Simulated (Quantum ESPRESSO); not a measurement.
Refining one setting for CrO2 (P4_2/mnm, 6 atoms in the cell)

```
CELL_PARAMETERS angstrom
      4.31924     0.00000     0.00000
      0.00000     4.31924     0.00000
      0.00000     0.00000     2.85445
ATOMIC_POSITIONS crystal
  Cr 0.00000 0.00000 0.50000
  Cr 0.50000 0.50000 0.00000
  O  0.19726 0.19726 0.00000
  O  0.80274 0.80274 0.00000
  O  0.30274 0.69726 0.50000
  O  0.69726 0.30274 0.50000
```
Moments meant for the start (each program seeds them in its own way; μB, in the order of the atoms Cr Cr O O O O): 3.0 3.0 0.0 0.0 0.0 0.0.

Computed with PBE, SSSP 1.1.2 efficiency (PBE) pseudopotentials (plane waves; Quantum ESPRESSO 7.5).

The starting cell comes from a database of computed structures (which also holds hypothetical and non-ambient phases and stackings), without a prior relaxation at this level. Its lattice was rescaled by a random factor within 2.5 % of one. The magnetic order is the one reached from the typed start; others were not searched systematically. In the base run, with a pressure of about 23 GPa the cell is away from its equilibrium volume at this level. Without a gap this mesh is coarse (it stands for a supercell whose shortest vector is 17 Å).

Held fixed: occupations = smearing; smearing = gauss; degauss = 0.0073499 Ry; nspin = 2; potentials = {Cr: cr_pbe_v1.5.uspp.F.UPF, O: O.pbe-n-kjpaw_psl.0.1.UPF}; K_POINTS = automatic 4 4 6 0 0 0; conv_thr = 1e-10 Ry; mixing_beta = 0.3. Moved along with it: ecutrho.

ΔF is the free energy per atom less that of the last row (110 Ry).

```
ecutwfc  ΔF (meV/atom)  pressure (GPa)  largest force (eV/Å)  size of the net moment (μB/atom)  plane waves  iterations
-------  -------------  --------------  --------------------  --------------------------------  -----------  ----------
22 Ry           5492.1         -353.16                 0.035                              0.67          648          16
28 Ry           1155.4          -81.53                 0.145                              0.67          924          15
33 Ry            270.2           -7.35                 0.160                              0.67         1186          17
38 Ry             68.0           14.66                 0.138                              0.67         1440          18
44 Ry             20.7           21.76                 0.135                              0.67         1819          15
50 Ry             16.2           22.71                 0.135                              0.67         2160          17
55 Ry             14.4           22.52                 0.136                              0.67         2517          18
63 Ry              9.2           22.29                 0.135                              0.67         3054          16
72 Ry              4.0           22.42                 0.134                              0.67         3736          17
82 Ry             1.71           22.69                 0.134                              0.67         4544          16
96 Ry             1.11           22.69                 0.134                              0.67         5744          17
110 Ry            0.00           22.70                 0.134                              0.67         7058          18
```

Largest force within 0.005 eV/Å of the last row: from ecutwfc = 38 Ry on; the one before it is off by 0.026 eV/Å. The value it settles on is 0.134 eV/Å at this level of theory and with the other settings as held.

Size of the net moment within 0.01 μB/atom of the last row: from ecutwfc = 22 Ry on, the coarsest one. The value it settles on is 0.67 μB/atom at this level of theory and with the other settings as held.
